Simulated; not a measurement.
Substrate model: Si(100) 2x1 dimer surface, one row of 4 dimers, 5 layers, bottom layer H-capped and fixed, every top atom capped by H; cell 7.7 x 15.3 Å; two neighbouring H replaced by OH; about 5 Å thick over the host's atoms, 24 atoms held; the lower dihydride is canted and the layers over it are shifted sideways by a few tenths of an Å, alike in all states. The numbers are results of PBE-D3(BJ) (plane waves to 420 eV, PAW), not measurements. Sampling: 2x1x1 k points. The slab states were run without spin polarisation. A thicker slab, a larger cell or a denser mesh can move such energies by a tenth of an eV or more. No zero-point or entropy terms are included. Each state was relaxed from one prepared geometry.

One SiH2Cl2 a cell is brought to Si(100)-2x1:H with two OH. Relaxed result near the molecule:

```
atom    x (Å)  y (Å)   z (Å)
------  -----  -----  ------
Si(1)   1.675  4.469   7.592
Si(3)   4.080  4.473   7.604
H(30)   1.120  4.432   8.990
H(31)   4.617  4.443   9.005
Si(32)  1.673  8.323   7.629
Si(34)  4.119  8.325   7.641
O(62)   4.911  8.351   9.122
H(63)   4.365  8.376   9.929
O(64)   1.083  8.327   9.211
H(65)   0.119  8.424   9.300
Si(a0)  2.287  6.347  10.929
Cl(a1)  3.089  8.016  11.869
Cl(a2)  3.033  4.669  11.864
H(a3)   2.813  6.330   9.544
H(a4)   0.819  6.337  11.096
```

What is the adsorption energy against the free SiH2Cl2 and the slab before, and how much of it is dispersion?

-0.43 eV (negative: bound); the D3 term gives -0.39 eV of it. Its closest contacts to the rest of the cell: Cl(a1)...H(63) 2.35 Å, H(a3)...H(63) 2.60 Å, H(a3)...H(30) 2.60 Å.
